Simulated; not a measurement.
A (0001) superlattice of 6 layers of ZnSe and 6 of CdSe (both in the wurtzite type), in-plane lattice that of CdSe strained by +2 %; the cell holds Zn6Se12Cd6 (ZnSe held in this type, which need not be the stable form). The layers are 18.9 Å (ZnSe) and 21.1 Å (CdSe) thick, and the averaged potential energy of an electron has a slope of -2.4 MV/cm × e in ZnSe.

Calculation: PBE (plane waves to 420 eV, PAW). No spin–orbit coupling. Its k-point mesh 6×6×1, Fermi–Dirac width 0.01 eV.

Problem. What slope does periodicity ask of CdSe, and what drop builds up across ZnSe?

Solution. The potential must return over a period, so the slope in CdSe is −(-2.4) × 18.9 / 21.1 = +2.1 MV/cm × e if the steps at the two interfaces cancel; the supercell shows +2.3. The drop across ZnSe is 0.45 eV.
